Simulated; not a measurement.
Worked example: self-consistent single point of ZnO (P6_3mc, 4 atoms in the cell) in the unnamed code.

Level of theory: PBE, PAW files (plane waves; the unnamed code).

The change in words: lattice scaled by 0.98. Reference geometry:
```xyz
4
Lattice="3.2374 0.0000 0.0000 -1.6187 2.8036 0.0000 0.0000 0.0000 5.2221" Properties=species:S:1:pos:R:3 pbc="T T T"
Zn     1.6187     0.9345     2.6141
Zn     0.0000     1.8691     0.0031
O      1.6187     0.9345     4.5940
O      0.0000     1.8691     1.9829
```

Reference input (self-consistent single point, DFT, PBE, plane waves, PAW files): kpoints.mp_grid.grid = 8 8 5; hamiltonian.xc = pbe; hamiltonian.pseudopotentials = {kind: paw} (the program's default PAW files); scf.occupations.method = fermi_dirac; scf.occupations.width = 0.02 eV. This run's input differs from it in these lines:

```diff
@@ -3,5 +3,5 @@
   lattice:
-    - [3.23735000, 0.00000000, 0.00000000]
-    - [-1.61867500, 2.80362700, 0.00000000]
-    - [0.00000000, 0.00000000, 5.22206000]
+    - [3.17260300, 0.00000000, 0.00000000]
+    - [-1.58630200, 2.74755400, 0.00000000]
+    - [0.00000000, 0.00000000, 5.11761900]
   atoms:
```

Log, with long lists cut:

```
SCF iter   1: F=—  HF=-7774.405291 eV  |F-HF|=—  |Δ(HF+E_count)|=         —  Δρ=1.12e-1  dr2=3.02e0  ethr=3.10e-3  ⟨swp⟩=6.1  Hψ=3458  notcnv=0
all-band conjugate gradients solve this SCF's bands
preconditioner: auto → Resta (q_TF=auto, 2.633 Å⁻¹)
SCF iter   2: F=—  HF=-7773.587612 eV  |F-HF|=—  |Δ(HF+E_count)|=   8.18e-1  Δρ=2.43e-2  dr2=2.35e-1  ethr=3.10e-3  ⟨swp⟩=2.4  Hψ=1520  notcnv=0
   [... lines left out ...]
SCF iter   6: F=—  HF=-7773.485440 eV  |F-HF|=—  |Δ(HF+E_count)|=   4.01e-4  Δρ=1.21e-3  dr2=3.72e-4  ethr=9.63e-6  ⟨swp⟩=2.5  Hψ=1254  notcnv=0
SCF iter   7: F=—  HF=-7773.485754 eV  |F-HF|=—  |Δ(HF+E_count)|=   3.13e-4  Δρ=4.07e-4  dr2=3.60e-5  ethr=1.03e-6  ⟨swp⟩=2.0  Hψ=1226  notcnv=0
SCF iter   8: F=—  HF=-7773.485810 eV  |F-HF|=—  |Δ(HF+E_count)|=   5.61e-5  Δρ=4.56e-5  dr2=9.81e-7  ethr=9.99e-8  ⟨swp⟩=2.0  Hψ=1140  notcnv=0
SCF iter   9: F=-7773.485812 eV  HF=-7773.485812 eV  |F-HF|=1.72e-8  |Δ(HF+E_count)|=   2.17e-6  Δρ=1.24e-5  dr2=4.59e-8  ethr=2.78e-10  ⟨swp⟩=4.0  Hψ=3642  notcnv=0
SCF 1 converged in 9 iterations: F = -7773.485812 eV  dr2 = 4.59e-8
Free energy (F): -7773.485812 eV
Internal energy: -7773.485812 eV  (E = F + TS)
E sigma→0 (E₀):  -7773.485812 eV
Fermi energy:    8.646787 eV
--- Forces (eV/Å), atoms counted from 1 ---
  atom   1  Zn    -0.00000000    -0.00000000     0.00042384
  atom   2  Zn     0.00000000     0.00000000     0.00042384
  atom   3  O      0.00000000     0.00000000    -0.00043348
  atom   4  O      0.00000000     0.00000000    -0.00043348
--- Stress (GPa, compression-positive) ---
       16.213697      -0.000000      -0.000000
       -0.000000      16.213697       0.000000
        0.000000       0.000000      16.214014
  P = ⅓ Tr σ = 16.2138 GPa (162.138 kbar)
  The stress holds the Pulay correction. Without it, at fixed plane waves, as pw.x and ABINIT print it: P = 15.7170 GPa
```

The run converged in 9 iterations. Against the reference run the free energy goes up by 46.3 meV/atom, the pressure goes from 5.62 to 16.21 GPa, the largest force moves little (0.002 to 0.000 eV/Å) and the gap on the mesh goes from 0.798 to 0.882 eV.

The starting cell comes from a database of computed structures (which also holds hypothetical and non-ambient phases and stackings), without a prior relaxation at this level. For this run, on top of that: lattice scaled by 0.98. With a pressure of about 16 GPa the cell is away from its equilibrium volume at this level. The unnamed code's pressure includes its estimate of the finite-basis (Pulay) stress.

Keys are those of the unnamed code.
